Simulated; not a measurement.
**Effect of biaxial strain +3.53 %, plane normal [001], relaxed out of plane on TaC**

The reference is TaC in the rock salt structure (space group Fm-3m, No. 225; a = 4.462 Å; relaxed with 0.1 eV smearing). Axes: x, y, z lie along the cube axes.

The change: tensile biaxial strain of 3.53 % in the plane normal to [001], as in epitaxy on a mismatched substrate; the out-of-plane cell vector and the atoms relax.

The values are results of r2SCAN (plane waves to 500 eV, PAW, without spin-orbit coupling), not measurements. k-mesh 22×22×22 (Γ-centred); smearing 0.1 eV (Fermi–Dirac).

- Volume per atom = 11.76 Å³ (base 11.11 Å³)
- Energy relative to the base (free energy F) = +63 meV/atom
- Pressure (mean of the normal stresses, compression positive) = -15.8 GPa (base 0.0 GPa)
- Band gap = zero (base zero)
- Out-of-plane strain = -1.22 %
- Ratio −ε⊥/ε∥ = 0.34
- Mean in-plane stress (compression positive) = -23.6 GPa

Whether these cells are dynamically stable was not tested. All final runs are without spin polarisation. An odd electron count without spin: TaC.

The program is an electronic-structure code.
